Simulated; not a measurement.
DFT, PBE, plane waves, the program's default PAW files: fcc Cu, atoms displaced, 4 atoms. Basis and mesh were picked for this test and aren't claimed converged.

cell: 3.62, 3.62, 3.62 Å; 90, 90, 90°
distance to the nearest atom: 2.51 to 2.53 Å
task: single point
k mesh: 10×10×10
hamiltonian.xc: pbe
kind of files: paw
scf.occupations.method: fermi_dirac
scf.occupations.width: 0.1 eV
scf.convergence.dr2_threshold: 1e-11 eV
output.forces: true
memory maximum (--max-ram): 200GiB
accuracy: medium (default)
basis.precision: auto (default)
basis.xc_grid: 2 (default)
scf.eigensolver.kind: auto (default)
scf.mixing.algorithm: auto (default)
scf.mixing.preconditioner: auto (default)
scf.lower_state_search: light (default)
k-points after symmetry: 504
bands at the start: 43
electrons: 76
plane waves at Γ: 925
cutoff (eV): 420
FFT grid: 25×25×25
symmetry operations: 1

Machine: one whole node, Arm Neoverse V2, 96 cores on 1 socket, no SMT, 1 L3 cache group.

Run on 64 threads, it takes 2.4 s from launch to exit:

```bash
OMP_NUM_THREADS=64 DFT_TIMINGS=1 dft run --backend cpu --threads 64 --max-ram 200GiB --events-out run.ndjson --runs-dir run.runs --progress --plain run.yaml
```

From its output:

```
precision: basis.precision auto
Crystal: 4 atoms, lattice volume = 47.242 Å³
Basis set: ecut = 420 eV, 925 PW (Γ), exchange–correlation on 50×50×50 points (8 copies of the dense FFT grid, shifted against one another)
Bands: 43, of which v1, the nominal top of the filled ones, is band 38 counted from 1 (37 counted from 0)
Symmetry: 1 space group operations
k-points: 504 of 1000 (time reversal used)
Initial density: superposition of atomic densities (neutral atoms: chi_scale 0, normalization atom), corrected by the library's trained network
Initial wavefunctions: pseudopotential atomic-orbital guess
Eigensolver: davidson (64 slots)
Real-arithmetic eigensolve: used at k-points that are their own negatives
Memory: 3.61 GiB modelled of 181.82 GiB budget (scf loop, 2 %)
Memory: 2.40 GiB modelled of 181.82 GiB budget (cold-start seed, 1 %)
Memory: 2.66 GiB modelled of 181.82 GiB budget (energy derivatives, 1 %)
all-band conjugate gradients solve this SCF's bands
preconditioner: auto → Kerker
...
── phase timings ───────────────────────
phase                  total
diag                  1.576s
density               0.303s
complement_search     0.048s
forces                0.029s
potential             0.021s
mixing                0.017s
fermi                 0.013s
energy                0.004s
energy_assemble       0.001s
xc_out                0.001s
paw_out               0.001s
hubbard               0.000s
efg                   0.000s
work_function         0.000s
charged_cell          0.000s
Σ                     2.015s
```

Times are wall-clock medians of two to five runs, from launch to exit, with nothing else on the machine. Processes are pinned to neighbouring cores unless said otherwise. Build: release build for Arm (Neoverse V2), one process with threads. Other compilers and libraries give other times. Scratch files lie in a memory file system.

Q: What holds this run back, and which change relieves it on the same cores with the result kept within 1.0 meV/atom in energy, 10 meV/Å in forces (largest component)?

A: The largest part is band solves (diag), 67 % of the time. The iterations made 413419 applications of H to a band, on 504 k-points in 64 slots. One change that relieves it (others may too): going from scf.convergence.dr2_threshold = 1e-11 eV to scf.convergence.dr2_threshold = 0.001 eV, one of the fastest of the measured ones that keep the result: 2.4 s to 1.8 s (1.3× as fast). The largest move is in band solves (diag): 1.6 s to 1.1 s. The band solves carry the change: the iterations make 413419 against 273712 applications of H to a band, at 0.0038 against 0.0039 ms of diag time each. As resolved by the program: residual threshold (eV) 1e-11 against 0.001. SCF iterations go from 9 to 6; applications of H to a band go from 417531 to 277824. These two results differ by: energy under 0.001 meV/atom, forces (largest component) 0.0045 meV/Å. Others tried: scf.convergence.dr2_threshold = 1e-05 eV (1.8 s); scf.convergence.dr2_threshold = 1e-07 (default) (1.8 s); scf.convergence.dr2_threshold = 1e-09 eV (2.2 s).

Keys are those of the program.
